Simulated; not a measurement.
Start from CaS in the rock salt structure (space group Fm-3m, No. 225; a = 5.633 Å). Axes: x, y, z lie along the cube axes.

Level of theory: PBEsol, PAW, 420 eV (spin-orbit coupling left out).

Before the change:

The valence-band top at Γ is 0.00, 0.00, 0.00 eV.

It is then changed as follows: tensile biaxial strain of 2.08 % in the plane normal to [111], as in epitaxy on a mismatched substrate; the out-of-plane cell vector and the atoms relax.

Q: What happens to the out-of-plane strain and valence-band top at Γ?

A: The out-of-plane strain is -1.53 %; the valence-band top at Γ (three highest levels, from the VBM) changes from 0.00, 0.00, 0.00 eV to 0.00, -0.18, -0.18 eV.

The levels and masses belong to the bands next to the band gap. No phonon test of stability was made.
